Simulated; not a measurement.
Consider Ge in the diamond structure (space group Fd-3m, No. 227; a = 5.762 Å). Axes: x, y, z lie along the cube axes.

Computed with PBE (plane waves to 420 eV, PAW, scalar-relativistic without spin-orbit coupling).

Strains are applied to the cell and any free atomic positions relax; under biaxial strain the out-of-plane vector relaxes too.

One change was made to it. Results:

The energy goes up by 13 meV/atom; the pressure (mean of the normal stresses, compression positive) goes from zero to -2.1 GPa; the shortest interatomic distance goes up by 0.007 Å (2.495 Å → 2.502 Å).

### Question
What was done to the base?
A) biaxial strain −1.25 %, plane normal [111], relaxed out of plane
B) biaxial strain +2.50 %, plane normal [111], relaxed out of plane
C) biaxial strain +1.67 %, plane normal [111], relaxed out of plane
D) biaxial strain −0.83 %, plane normal [111], relaxed out of plane

### Answer
B, biaxial strain +2.50 %, plane normal [111], relaxed out of plane. For comparison, the energy relative to the base in the other runs: biaxial strain +1.67 %, plane normal [111], relaxed out of plane gives +5.7 meV/atom; biaxial strain −0.83 %, plane normal [111], relaxed out of plane gives +1.5 meV/atom; biaxial strain −1.25 %, plane normal [111], relaxed out of plane gives +3.5 meV/atom.

Whether these cells are dynamically stable was not tested.

The program is a code for electronic structure.
